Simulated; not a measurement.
SiH3 on the 1x1 (10-10) surface of wurtzite GaN (cut with top plane Ga + N), one in a 2x1 cell, started at the site 'hollow Ga'

Host crystal: wurtzite GaN, with a band gap (PBE, scalar-relativistic without spin-orbit coupling).

Level of theory: r2SCAN, at the PBE geometry and the start's symmetry (plane waves to 500 eV, PAW).

Set-up: 36 atoms, 9.3 Å thick at the start under the adsorbate (thin: gaps and levels are the slab's own); mesh 3x4x1; 0.01 eV smearing; dipole correction on; single point; no symmetry held, on the structure that PBE left; spin-polarised, ending with about 0.5 μB a cell; orders that need a larger cell were not tried, no spin-orbit, no U, no dispersion correction. The program's check for a lower electronic state was not made. At the end it is bonded to N. In PBE it is, or lies within 0.03 eV of, the lowest of the starts that converged; the order may differ at this level.

```json
{
 "adsorption energy against SiH4(g) − ½ H2(g) at the same level": "-0.68 eV",
 "change_of_the_step_from_the_bottom_to_the_top_vacuum_level_against_the_clean_slab": "-0.031 eV",
 "height of the binding atom over the mean of the host atoms within 0.3 Å of the top one": "1.761 Å",
 "magnetic_moment_of_the_cell": "0.50 μB",
 "nearest_host_atoms_of_the_binding_atom": "N at 1.78 Å, Ga at 3.02 Å, Ga at 3.15 Å",
 "note": "in the relaxation the adsorbate left its starting site by 1.2 Å",
 "cost": "very roughly 7 core-minutes"
}
```

A negative adsorption energy means that the adsorbate is more stable on the surface than in its reference.
